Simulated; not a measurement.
We look at the formation energy of SiGeC2 (P3m1) from the elements. Reaction: 2 C (graphite) + Si (diamond) + Ge (diamond) → SiGeC2 (P3m1). Negative: the products are lower in energy. The value is per atom of the solid.

SiGeC2 (P3m1), 4 atoms in the cell; this is a structure built by hand that this text hasn't matched to a measured one, k-point mesh 12×12×8 on the run's own vectors.
```xyz
4
Lattice="3.1473 0.0000 0.0000 -1.5737 2.7257 0.0000 0.0000 0.0000 5.1807" Properties=species:S:1:pos:R:3 pbc="T T T"
Ge     0.0000     0.0000     0.0022
C      0.0000     1.8171     0.7019
Si     0.0000     1.8171     2.5873
C      0.0000     0.0000     3.1862
```

C (graphite, P6₃/mmc), 4 atoms in the cell, k-point mesh 18×18×6 on the run's own vectors. Conventional cell: a = b = 2.4650 Å, c = 6.7411 Å, α = β = 90.00°, γ = 120.00°.

Si (diamond, Fd-3m), 2 atoms in the cell, k-point mesh 10×10×10 on the run's own vectors. Conventional cell: a = b = c = 5.421 Å, α = β = γ = 90.00°.

Ge (diamond, Fd-3m), 2 atoms in the cell, k-point mesh 10×10×10 on the run's own vectors. Conventional cell: a = 5.700 Å, b = 5.700 Å, c = 5.700 Å, α = 90.00°, β = 90.00°, γ = 90.00°.

Computed with an electronic-structure code (plane waves, PAW), its PAW set soft_1, cutoff 420 eV, 500 eV for r2SCAN. The structures are at rest with PBE+D3(BJ); other levels are single points on them. HSE06 runs on coarser k-point meshes, mended by the PBE difference between the two meshes. Some cells are metallic or hold partly filled levels, where a hybrid on a coarse mesh is less sure. Neutral cells; Fermi-Dirac smearing of at most 0.05 eV in the solids, energies taken to zero width. The lattices are those relaxed with PBE+D3(BJ), so at other levels the solids can be strained, which adds to the spread. A dispersion term (D3(BJ), or D4 for r2SCAN) was computed beside these levels and is taken off wherever the name lacks it. Space groups of crystals are read within 0.01 Å. Static lattices, no vibrational contributions.

Problem. Predict the value from PBE.

Solution. 0.13 eV/atom, for 2 C (graphite) + Si (diamond) + Ge (diamond) → SiGeC2 (P3m1).

Problem. What do the other levels give, and how wide is the spread?

Solution. 
```csv
Method,value (eV/atom),less PBE
PBE+D3(BJ),0.08,-0.05
r2SCAN,0.05,-0.08
HSE06,0.07,-0.06
```

The levels shown span 0.08 eV/atom, from r2SCAN (0.05) to PBE (0.13).

The program is an electronic-structure code.
